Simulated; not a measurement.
The slab is Si(100) 2x1 dimer surface, one row of 4 dimers, 5 layers, bottom layer H-capped and fixed, every top atom capped by H; cell 7.7 x 15.3 Å; two neighbouring H replaced by OH; about 5 Å thick over the host's atoms, 24 atoms held; the lower dihydride is canted and the layers over it are shifted sideways by a few tenths of an Å, alike in all states. Method: PBE-D3(BJ) (plane waves to 420 eV, PAW). Sampling: 2x1x1 k points. The slab states were run without spin polarisation. No Hubbard U. Results hold for this slab, coverage and mesh. No zero-point or entropy terms are included. Each state was relaxed from one prepared geometry.

One MoF6 a cell is brought to Si(100)-2x1:H with two OH. Relaxed result near the molecule:

```
atom    x (Å)  y (Å)   z (Å)
------  -----  -----  ------
H(30)   8.816  4.428   9.020
H(31)   4.590  4.434   9.007
O(62)   4.761  8.463   9.160
H(63)   4.503  7.801   9.829
O(64)   8.874  8.305   9.241
H(65)   8.096  7.760   9.468
Mo(a0)  6.469  5.785  11.537
F(a1)   6.824  7.512  12.101
F(a2)   6.122  4.081  10.889
F(a3)   5.905  5.304  13.230
F(a4)   6.981  6.308   9.784
F(a5)   8.219  5.290  11.891
F(a6)   4.717  6.315  11.079
```

Problem. What is the adsorption energy against the free MoF6 and the slab before, and how much of it is dispersion?

Solution. -0.55 eV (negative: bound); the D3 term gives -0.31 eV of it. Its closest contacts to the rest of the cell: F(a4)...H(65) 1.86 Å, F(a6)...H(63) 1.95 Å, F(a2)...H(31) 2.45 Å.
